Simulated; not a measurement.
Consider RhSb in the zinc blende structure (space group F-43m, No. 216; a = 5.905 Å; a hypothetical phase, not in the database extracts checked; relaxed with 0.1 eV smearing). Axes: x, y, z lie along the cube axes.

Computed with PBE (PAW, without spin-orbit coupling).

Small strains at fixed cell, atoms relaxed; stresses less that of the base, compression positive, in the order xx, yy, zz, yz, xz, xy:

```csv
strain tensor components (%),stress (GPa)
"-0.40, -0.91, -0.45, -0.53, -0.57, 1.23","1.6, 1.6, 1.6, -0.1, -0.1, 0.2"
"-0.44, 0.77, 1.94, -1.57, 0.29, 0.03","-1.9, -1.9, -2.0, -0.1, 0.0, 0.0"
```

With σ_ii = C11 ε_ii + C12 (tr ε − ε_ii) and σ_ij = 2 C44 ε_ij (tension positive), least squares gives C11 ≈ 88 GPa, C12 ≈ 87 GPa and C44 ≈ -5.9 GPa (C11 and C12 good to a few per cent; C44 is rougher, as the two strains taken alone give clearly different values, both negative; finite strains leave residuals up to 0.1 GPa). Then B = (C11 + 2 C12)/3 ≈ 87 GPa. C44 is negative, so the Born criterion C44 > 0 fails and the cubic structure is elastically unstable to shear. C11 and C12 are too close for these data to settle the criterion C11 > C12. Phonon stability is a separate test, not made here.

No phonon test of stability was made. The final runs are not spin-polarised.
